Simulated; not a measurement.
```yaml
crystal:
  lattice:
    - [4.07496, 0.00000, 0.00000]
    - [-2.03748, 3.52902, 0.00000]
    - [0.00000, 0.00000, 9.90602]
  atoms:
    - { symbol: Al, position: [0.00000, 0.00000, 0.99904] }
    - { symbol: As, position: [0.00000, 0.00000, 0.24991] }
    - { symbol: Al, position: [0.33333, 0.66667, 0.33206] }
    - { symbol: As, position: [0.33333, 0.66667, 0.58236] }
    - { symbol: Ga, position: [0.66667, 0.33333, 0.66622] }
    - { symbol: As, position: [0.66667, 0.33333, 0.91744] }
```

The numbers are results of PBE (plane waves to 420 eV, PAW), not measurements. Spin–orbit coupling is left out; PBE gaps are too small against experiment. Its k-point mesh 9×9×3, Fermi–Dirac width 0.01 eV.

**Question.** This cell holds two materials in layers. Name them, and give its gap.

**Answer.** A (111) superlattice of 2 double layers of AlAs and 1 of GaAs (both in the zinc blende type), in-plane lattice that of Ge; the cell holds Al2As3Ga1.
The strain of bulk AlAs held on this lattice, in plane and along the normal comes out as +0.60 %, then -0.28 %. The strain of bulk GaAs held on this lattice, in plane and along the normal comes out as +0.30 %, then -0.15 %. The PBE gap of the superlattice over the mesh and listed points off it comes out as 0.88 eV.
